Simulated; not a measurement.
## Li$_{2}$O$_{2}$ (space group P6_3/mmc, No. 194; with O–O pairs, as in a peroxide)

```
CELL_PARAMETERS angstrom
      3.16086     0.00000     0.00000
     -1.58043     2.73738     0.00000
      0.00000     0.00000     7.69019
ATOMIC_POSITIONS crystal
  Li 0.00000 0.00000 0.00000
  Li 0.00000 0.00000 0.50000
  Li 0.33333 0.66667 0.25000
  Li 0.66667 0.33333 0.75000
  O  0.33333 0.66667 0.64969
  O  0.66667 0.33333 0.35031
  O  0.66667 0.33333 0.14969
  O  0.33333 0.66667 0.85031
```

Method: PBE (plane waves to 420 eV, PAW, scalar-relativistic without spin-orbit coupling). k-mesh 12×12×5 (Γ-centred); smearing 0.05 eV (Fermi–Dirac).

The volume per atom comes out as 8.32 Å³ and the density is 2.29 g/cm³. The band gap is 2.11 eV (uncertain: the edges found on the path are not clean extrema) and the total energy is -386.236 eV/atom (σ→0; compares only within this code and set-up).

Whether these cells are dynamically stable was not tested.

The program is a quantum-chemistry and plane-wave code.
